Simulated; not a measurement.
Take Ge in the diamond structure (space group Fd-3m, No. 227; a = 5.6762 Å) as the base.

The other end (x = 1) is Si in the diamond structure (space group Fd-3m, No. 227): 20.05 Å³/atom, gap 0.47 eV.

Calculations: PBEsol, no spin-orbit coupling.

Base values:

The band gap comes out as zero.

The change: a fraction x = 0.375 of the Ge sites is given to Si, ordered in a cell of 8 atoms (starting symmetry P-4m2) and fully relaxed.

Tabulated Pauling electronegativity and covalent radius: Ge 2.01, 1.20 Å; Si 1.90, 1.11 Å.

Starting cell:

```xyz
8
Lattice="0.0000 -2.7939 -2.7939 0.0000 -2.7939 2.7939 -11.1754 0.0000 0.0000" Properties=species:S:1:pos:R:3 pbc="T T T"
Ge    -8.3816    -2.7939     2.7939
Ge    -5.5877    -2.7939     0.0000
Ge    -2.7939    -2.7939     2.7939
Ge     0.0000    -2.7939     0.0000
Si    -6.9846    -4.1908     1.3969
Si    -4.1908    -1.3969     1.3969
Ge    -1.3969    -1.3969    -1.3969
Si    -9.7785    -1.3969     1.3969
```

Q: Predict the new deviation of the volume from the linear, mixing energy, band gap, valence-band top at Γ and gap character.

A: The deviation of the volume from the linear (Vegard-type) interpolation amounts to -0.8 %; the mixing energy amounts to +0.02 eV/atom (to 0.01 eV only: unlike meshes or grids); the band gap changes from zero to 0.39 eV; the valence-band top at Γ (three highest levels, from the VBM) is 0.00, 0.00, -0.02 eV; the gap character (in this cell's own zone, which can be folded) comes out as indirect, Γ → Z.

Each cell is one ordered arrangement of few atoms, which overstates ordering effects compared with a random alloy. No phonon test of stability was made. A zero or small gap of Ge can be the functional's error rather than a property of the material. Labels are those of the standard path for the cell's own space group.
